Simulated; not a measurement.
**Ce, response to strain**

The reference is Ce in the fcc (Cu type) structure (space group Fm-3m, No. 225; a = 4.582 Å). Axes: x, y, z lie along the cube axes.

Strains are applied to the cell and any free atomic positions relax; under biaxial strain the out-of-plane vector relaxes too.

The values are results of plane-wave PAW DFT at the PBEsol level (unnamed code 420 eV), without spin-orbit coupling, not measurements.

Notes on the quantities. energy relative to the base: free energy F.

| variant | energy relative to the base | space group | shortest interatomic distance |
|---|---|---|---|
| base | 0 meV/atom | Fm-3m (No. 225) | 3.240 Å |
| biaxial strain +2.05 %, plane normal [001], relaxed out of plane | +4.1 meV/atom | I4/mmm (No. 139) | 3.241 Å |
| biaxial strain −3.67 %, plane normal [111], relaxed out of plane | +28 meV/atom | R-3m (No. 166) | 3.121 Å |
| biaxial strain −1.62 %, plane normal [111], relaxed out of plane | +5.3 meV/atom | R-3m (No. 166) | 3.188 Å |
| isotropic strain −4.66 % | +86 meV/atom | Fm-3m (No. 225) | 3.089 Å |
| isotropic strain −1.95 % | +14 meV/atom | Fm-3m (No. 225) | 3.177 Å |
| isotropic strain −0.61 % | +1.3 meV/atom | Fm-3m (No. 225) | 3.220 Å |
| isotropic strain +0.86 % | +2.5 meV/atom | Fm-3m (No. 225) | 3.268 Å |
| uniaxial strain ε_yy = +1.17 % | +0.6 meV/atom | I4/mmm (No. 139) | 3.240 Å |
| tensor shear ε_yz = +3.89 % | +27 meV/atom | Immm (No. 71) | 3.114 Å |

The 4f electrons are in the valence with no U and their state was not checked, so volumes and moments can be off. Without a gap, meshes like the base's 17×17×17 leave anisotropic stresses uncertain by several tenths of a GPa, and small strain energies with them. Stability against distortions was not tested. Seeded moments were not kept for the base. The final runs are not spin-polarised.
